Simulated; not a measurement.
# SnSe2: alloy series

Take SnSe₂ in the CdI2 type structure (space group P-3m1, No. 164; a = 3.840 Å, c = 6.006 Å; layered, stacked along the Cartesian z axis) as the base.

The other end (x = 1) is PtSe2 in the CdI2 type structure (space group P-3m1, No. 164; layered): 19.79 Å³/atom, gap zero.

Pt replaces a fraction x of Sn; each row is one arrangement (x, atoms in the cell, starting space group or random), fully relaxed.

All numbers come from DFT with PBE-D3(BJ), PAW potentials and a 420 eV plane-wave cutoff, spin-orbit coupling left out.

Notes on the quantities. mixing energy: to 0.01 eV only: unlike meshes or grids; deviation of the volume from the linear: Vegard-type) interpolation.

```tsv
case	mixing energy	shortest interatomic distance	deviation of the volume from the linear
base	–	2.730 Å	–
x(Pt) = 0.5, 6 atoms, P-3m1	+0.01 eV/atom	2.535 Å	-0.7 %
x(Pt) = 0.5, 6 atoms, P2/m	-0.01 eV/atom	2.536 Å	-0.9 %
x(Pt) = 0.5, 6 atoms, C2/m	0.00 eV/atom	2.523 Å	+1.0 %
```

Each cell is one ordered arrangement of few atoms, which overstates ordering effects compared with a random alloy. With Pt present, leaving out spin-orbit coupling can change the band edges. Stability against distortions was not tested. The final runs are not spin-polarised. PtSe2 keeps the space group and the sixfold coordination of the metal on relaxing, but its layers lie much closer together than those of SnSe2 (c = 4.818 Å against 6.006 Å).
